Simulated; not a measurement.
System: antifluorite Na₂O. Method: BLYP (PAW).

Run with plane-wave cutoff 520 eV, 10×10×10 k mesh, Fermi–Dirac smearing 0.01 eV, scalar-relativistic PAW data made under PBE.

The volume scan:

| V (Å³/atom) | E − E_lowest (meV/atom) | P (GPa) |
|---|---|---|
| 13.842 | 8.27 | 3.17 |
| 14.137 | 3.54 | 2.00 |
| 14.431 | 0.85 | 0.95 |
| 14.726 | 0.00 | 0.00 |
| 15.020 | 0.79 | -0.85 |
| 15.315 | 3.07 | -1.61 |
| 15.609 | 6.67 | -2.30 |

**Question.** What bulk modulus B0 and pressure derivative B′ does a third-order Birch–Murnaghan fit give?

**Answer.** V0 = 14.726 Å³/atom, B0 = 44.8 GPa, B′ = 4.3 (fit to the energies at full precision).

Measured, for comparison: equilibrium volume per atom 14.25 Å³/atom (room temperature, not corrected to a static lattice; as tabulated in Shukla et al. (1998), arXiv:cond-mat/9803380). Computed (rounded) less measured: equilibrium volume per atom +3.4 %.

Computed values are for the static lattice.
